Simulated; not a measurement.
A 47-atom cell of Ru vacancy + W on the Ru site in hcp Ru, charge 0, off equilibrium (a step of a relaxation). The numbers are results of PBE, PAW (plane waves to 420 eV), not measurements. 4×4×4 shifted k-points, no spin polarisation. The relaxation began from host sites. No random moves were made, so the site's symmetry is held.

```
47
Lattice="8.164 0.000 0.000 0.000 9.427 0.000 0.000 0.000 8.586" Properties=species:S:1:pos:R:3 pbc="T T T"
W      0.000     3.087     3.181
Ru     1.336     0.806     3.219
Ru     1.360     3.912     1.056
Ru     0.000     1.552     5.397
Ru     0.000     3.104     7.505
Ru     1.335     0.815     7.536
Ru     1.345     3.921     5.362
Ru     0.000     6.287     1.068
Ru     0.000     7.893     3.225
Ru     1.347     5.510     3.219
Ru     1.354     8.661     1.075
Ru     0.000     6.298     5.367
Ru     0.000     7.894     7.515
Ru     1.347     5.508     7.503
Ru     1.368     8.661     5.375
Ru     2.747     1.566     1.073
Ru     2.732     3.124     3.221
Ru     4.082     0.766     3.224
Ru     4.082     3.933     1.072
Ru     2.710     1.560     5.363
Ru     2.712     3.122     7.516
Ru     4.082     0.774     7.508
Ru     4.082     3.911     5.373
Ru     2.689     6.290     1.072
Ru     2.720     7.855     3.217
Ru     4.082     5.505     3.226
Ru     4.082     8.634     1.071
Ru     2.720     6.284     5.369
Ru     2.721     7.856     7.516
Ru     4.082     5.497     7.511
Ru     4.082     8.642     5.367
Ru     5.417     1.566     1.073
Ru     5.433     3.124     3.221
Ru     6.829     0.806     3.219
Ru     6.804     3.912     1.056
Ru     5.455     1.560     5.363
Ru     5.452     3.122     7.516
Ru     6.830     0.815     7.536
Ru     6.819     3.921     5.362
Ru     5.475     6.290     1.072
Ru     5.444     7.855     3.217
Ru     6.817     5.510     3.219
Ru     6.810     8.661     1.075
Ru     5.445     6.284     5.369
Ru     5.443     7.856     7.516
Ru     6.817     5.508     7.503
Ru     6.796     8.661     5.375
```

**Question.** Which atoms (counted from 1) feel the largest forces, and how much energy is released by the end of this relaxation?

**Answer.** 
| atom | Fx | Fy | Fz | size (eV/Å) |
|---|---|---|---|---|
| Ru13 | 0.00 | -0.27 | -0.01 | 0.27 |
| Ru9 | 0.00 | -0.24 | 0.03 | 0.24 |
| Ru21 | 0.12 | 0.15 | -0.05 | 0.19 |
| Ru37 | -0.12 | 0.15 | -0.05 | 0.19 |
Relaxation lowers the energy by 0.022 eV.
